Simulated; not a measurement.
Partial pair distribution functions of a relaxed model of amorphous carbon (C₆₄), broadened by 0.06 Å; density 2.34 g/cm³. Level of theory: PBE, scalar-relativistic without spin-orbit coupling (plane waves to 420 eV, PAW).

It comes from a melt-quench run on a machine-learned potential (CHGNet), relaxed afterwards by DFT. The hot cell started wider than the set density and was brought back towards it in steps. It is the lowest in DFT energy of 2 quenches. It is a model cell: composition and starting density were chosen by hand, and all elements were melted together. No dispersion term was used. A short ab initio anneal came between quench and relaxation. Its density started from a set value of 3.12 and ended at 2.34 g/cm³. The simulated quench (nominally 620 K/ps over its main leg) is rapid and tends to freeze in more defects than a deposited or slowly cooled glass has. One small periodic cell is one sample of the glass; other quenches scatter about these values. The volume was held where the preparation left it and the shape relaxed, at a PBE pressure of 4.1 GPa. Stress components on the final sampling reach 4.3 GPa. On a 2×2×2 Γ-centred mesh force components of up to 0.42 eV/Å stay, since the relaxation ran on one k-point at (1/4, 1/4, 1/4).

```csv
r (Å),g C-C
1.15,0.00
1.25,0.21
1.35,3.05
1.45,5.03
1.55,1.57
1.65,0.19
1.75,0.01
1.85,0.00
1.95,0.00
2.05,0.01
2.15,0.14
2.25,0.76
2.35,1.69
2.45,1.90
2.55,1.47
2.65,1.15
2.75,0.75
2.85,0.51
2.95,0.42
3.05,0.61
3.15,0.70
3.25,0.76
3.35,0.87
3.45,1.01
3.55,1.17
3.65,1.50
3.75,1.54
```

Within 1.74 Å each C has 3.06 C neighbours on average.
